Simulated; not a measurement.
Structure of amorphous La$_{12}$Al$_{12}$O$_{36}$ (periodic cell):

```xyz
60
Lattice="9.4345 0.0000 0.0000 0.0000 9.4345 0.0000 0.0000 0.0000 9.4345" Properties=species:S:1:pos:R:3 pbc="T T T"
La     3.7783     1.4688     2.5392
La     5.8632     6.4481     6.5030
La     9.0009     8.6356     1.1625
La     5.7493     7.5146     2.7262
La     7.8593     3.4451     6.3830
La     2.8593     8.6773     8.8033
La     4.3163     5.3350     0.0879
La     6.8072     2.3801     0.5870
La     8.9438     5.9703     3.9983
La     1.1420     2.9466     9.3780
La     2.7836     8.2801     5.0352
La     8.5076     9.1633     6.3704
Al     7.6094     5.4991     0.4294
Al     0.5193     2.3543     3.5454
Al     6.0448     9.0856     8.7563
Al     1.8088     1.8739     6.2352
Al     4.0483     2.1704     7.8825
Al     2.3674     4.9569     6.5561
Al     7.2700     0.8177     3.3886
Al     5.8446     4.0080     3.3447
Al     2.2837     7.2777     2.1323
Al     2.7318     4.5308     3.4339
Al     0.0907     6.5399     7.5903
Al     5.6151     0.9467     5.8512
O      6.4500     4.8653     8.4765
O      1.5620     1.2802     4.5844
O      6.5619     0.0619     1.8212
O      0.8827     4.9743     7.5579
O      3.5694     3.1500     9.3425
O      1.1013     7.9593     7.0484
O      6.0043     8.9176     6.8968
O      4.1706     3.6110     3.7074
O      4.8271     0.9293     9.1237
O      8.3455     6.5788     6.2002
O      3.1487     5.7549     2.2310
O      2.0286     5.3416     4.8511
O      1.5279     0.7743     0.4911
O      1.0973     7.6491     3.3697
O      1.7391     3.2505     2.5621
O      5.2652     7.5780     9.2876
O      8.5478     3.9206     0.4590
O      7.9382     6.5304     1.9480
O      3.0402     0.7998     7.0180
O      2.8044     3.2439     6.7740
O      6.6629     4.8619     4.6696
O      4.5595     0.5436     4.5143
O      9.1869     3.5916     4.5367
O      0.2265     1.9062     7.0606
O      6.0259     4.7968     1.7175
O      5.5463     2.3624     6.9401
O      8.3896     6.8534     8.8876
O      1.5478     7.2604     0.5540
O      7.2395     1.4252     5.1806
O      4.6414     7.1087     4.7263
O      3.5850     6.0296     7.2905
O      3.4892     8.5624     2.3123
O      6.2484     2.3364     2.8483
O      8.8282     1.3611     2.6112
O      7.6912     0.3862     8.8045
O      7.5739     8.5288     4.0974
```

Method: PBE, scalar-relativistic without spin-orbit coupling (plane waves to 420 eV, PAW).

The cell was made by melting and quenching with the CHGNet potential and then relaxed with DFT. O atoms were pushed apart under 1.9 Å during the dynamics, to hinder bonds among them. The hot cell started wider than the set density and was brought back towards it in steps. It is the lowest in DFT energy of 2 quenches. It is a model cell: composition and starting density were chosen by hand, and all elements were melted together. No dispersion term was used. A short ab initio anneal came between quench and relaxation. Its density started from a set value of 5.46 and ended at 5.08 g/cm³. Cooling (nominally 410 K/ps over its main leg) ran many orders faster than in experiment, which tends to leave more defects and strain. Values belong to this one cell and scatter from quench to quench. The volume was free in the relaxation, at fixed shape. Stress components on the final sampling reach 1.7 GPa.

Bonds are counted up to La-La 3.96 Å, La-Al 3.31 Å, La-O 3.50 Å, Al-Al 2.66 Å, Al-O 2.30 Å, O-O 1.58 Å. Two cations that share two anions don't count as bonded, nor two that share one unless they lie closer than La-La 3.85 Å, La-Al 3.22 Å, Al-Al 2.59 Å.

Problem. Give the coordination numbers, mean bond lengths and angles.

Solution. 
```json
{
 "Mean coordination of La by anions": "8.50 (3 with 7, 3 with 8, 3 with 9, 3 with 10)",
 "Mean coordination of Al by anions": "4.25 (9 with 4, 3 with 5)",
 "Mean coordination of O": "4.25 (4 with 3, 19 with 4, 13 with 5)",
 "Mean La-O bond": "2.696 Å (spread 0.334 Å, 102 counted)",
 "Mean Al-O bond": "1.818 Å (spread 0.072 Å, 51 counted)",
 "Bond angle at La": "mean 98.8°, spread 31.9°",
 "Bond angle at Al": "mean 108.2°, spread 16.7°",
 "Bond angle at O": "mean 107.1°, spread 22.9°"
}
```

Problem. List the pairs of like atoms that count as bonded by the rules above.

Solution. There are none by these rules.
